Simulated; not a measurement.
Base system: ZnGeP2 in the chalcopyrite structure (space group I-42d, No. 122; a = 5.424 Å, c = 10.710 Å). Axes: x, y, z lie along a, b, c of the conventional cell.

One thing is altered: a pure shear with ε_yz = ε_zy = 0.0096, atoms relaxed at fixed cell.

Levels (PAW, earlier PAW set): PBEsol (420 eV, without spin-orbit coupling); PBEsol+SOC (420 eV, noncollinear with spin-orbit coupling).

The geometry is relaxed with PBEsol.

| Quantity | Result |
|---|---|
| PBEsol valence-band top at Γ | 0.00, -0.13, -0.17 eV |
| PBEsol gap character | indirect, Γ → k = (0.444, -0.444, -0.444) in the run's primitive reciprocal basis |
| PBEsol lowest conduction level above the VBM at special points | L₂ 1.02 eV; Y₂ 1.02 eV; Γ 1.19 eV; C₂ 1.25 eV |

Q: What does PBEsol+SOC give at this geometry for the valence-band top at Γ, gap character and lowest conduction level above the VBM at special points?

A: The valence-band top at Γ (three highest Kramers pairs, from the VBM) becomes 0.00, -0.12, -0.20 eV (PBEsol: 0.00, -0.13, -0.17 eV); the gap character is still indirect, Γ → k = (0.444, -0.444, -0.444) in the run's primitive reciprocal basis; the lowest conduction level above the VBM at special points becomes L₂ 1.01 eV; Y₂ 1.01 eV; Γ 1.18 eV; C₂ 1.24 eV (PBEsol: L₂ 1.02 eV; Y₂ 1.02 eV; Γ 1.19 eV; C₂ 1.25 eV).

Single points use the geometry relaxed with PBEsol. Differences between runs with and without spin-orbit coupling are approximate. The cells carry an imposed strain or load. No phonon test of stability was made. Labels are those of the standard path for the cell's own space group.
